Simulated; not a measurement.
Take Ga2O3 (space group R-3m, No. 166; a = 2.988 Å, c = 22.852 Å (hexagonal axes); a hypothetical phase, not in the database extracts checked) as the base.

Modification: cell and atoms relaxed at a pressure of 5 GPa.

Levels (PAW): PBEsol (420 eV, without spin-orbit coupling); PBEsol+SOC (420 eV, noncollinear with spin-orbit coupling).

The geometry is relaxed with PBEsol.

| Item | Result |
|---|---|
| PBEsol lowest conduction level above the VBM at special points | Γ 2.37 eV; T 3.54 eV; L 4.32 eV; F 4.45 eV |
| PBEsol valence-band top at Γ | 0.00, -1.00, -1.00 eV |
| PBEsol gap character | direct at Γ |

### Question
How does going to PBEsol+SOC change the lowest conduction level above the VBM at special points, valence-band top at Γ and gap character?

### Answer
The lowest conduction level above the VBM at special points remains Γ 2.37 eV; T 3.54 eV; L 4.32 eV; F 4.45 eV; the valence-band top at Γ (three highest Kramers pairs, from the VBM) goes from 0.00, -1.00, -1.00 eV to 0.00, -0.99, -1.00 eV; the gap character is still direct at Γ.

Single points use the geometry relaxed with PBEsol. Differences between runs with and without spin-orbit coupling are approximate. Load acts through the strain it causes; cell and atoms are relaxed under it. Whether these cells are dynamically stable was not tested. Competing high-pressure phases were not computed.
